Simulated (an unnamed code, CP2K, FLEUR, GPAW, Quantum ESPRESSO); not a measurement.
Code comparison for CsCo₂As₂ (I4/mmm, 5 atoms in the cell)

Self-consistent single point, at a second geometry (lattice scaled by 0.98). First geometry:

```xyz
5
Lattice="-1.9005 1.9005 7.5396 1.9005 -1.9005 7.5396 1.9005 1.9005 -7.5396" Properties=species:S:1:pos:R:3 pbc="T T T"
Cs     0.0000     0.0000     0.0000
Co     0.0000     1.9005     3.7698
Co     1.9005     0.0000     3.7698
As     0.0000     0.0000     5.0668
As     0.0000     0.0000    10.0124
```

Shared settings, as the unnamed code writes them: kpoints.mp_grid.grid = 6 6 6; scf.occupations.method = gaussian; scf.occupations.width = 0.136 eV. Potentials and cutoffs stand in the table.

```csv
code,model,ΔF from the first geometry (meV/atom),pressure (GPa),largest force (eV/Å),cutoff
unnamed code,"PBEsol, PAW files made with PBE",-3.5,2.27,0.666,default
Quantum ESPRESSO,"PBEsol, PSlibrary PAW (PBE) pseudopotentials",3.9,3.05,0.910,50 Ry
GPAW,"PBEsol, GPAW PAW datasets PBEsol (made by gpaw-setup)",3.4,3.22,0.851,850 eV
CP2K,"PBEsol, GPW, DZVP-MOLOPT-SR-GTH basis, GTH-PBE potentials (GTH_POTENTIALS)",15.3,4.88,1.309,grid 600 Ry
FLEUR,"PBEsol, all-electron FLAPW (FLEUR), scalar-relativistic valence",–,–,0.668,Kmax 4 1/bohr
```

A dash marks a value that a program does not give, or that is left out as unsure.

On the unnamed code's run: spin polarisation is off; with an odd number of electrons in the cell that forces a metal, and a magnetic state may lie lower.

The spread over the programs that give each value: ΔF from the first geometry within 18.8 meV/atom; pressure within 2.61 GPa; largest force within 0.643 eV/Å.

CP2K uses small atom-centred bases, whose incompleteness enters pressures, forces and empty levels differently from a plane-wave cutoff. FLEUR treats all electrons, but the usual bases taken here (sphere radii, linearisation, local orbitals, empty states) were not tested for convergence, so the values are no reference for the others. The unnamed code's pressure is given at a fixed set of plane waves, as the other plane-wave codes print theirs; with its correction for the finite basis it is 2.32 GPa. In the pressure, CP2K (by 1.83) lies more than 1 GPa from the median of the plane-wave programs. In the force vectors, the unnamed code (by 0.185), CP2K (by 0.458) and FLEUR (by 0.183) lie more than 0.08 eV/Å from the median of the plane-wave programs.

The starting cell comes from a database of computed structures (which also holds hypothetical and non-ambient phases and stackings), without a prior relaxation at this level. Its lattice was rescaled by a random factor within 2.5 % of one. For this run, on top of that: lattice scaled by 0.98.

Left out of this page: Elk (not drawn, or without a comparable value); SIESTA (unsound by tests on forces, stress, charge or solver warnings).

Keys are those of the unnamed code.
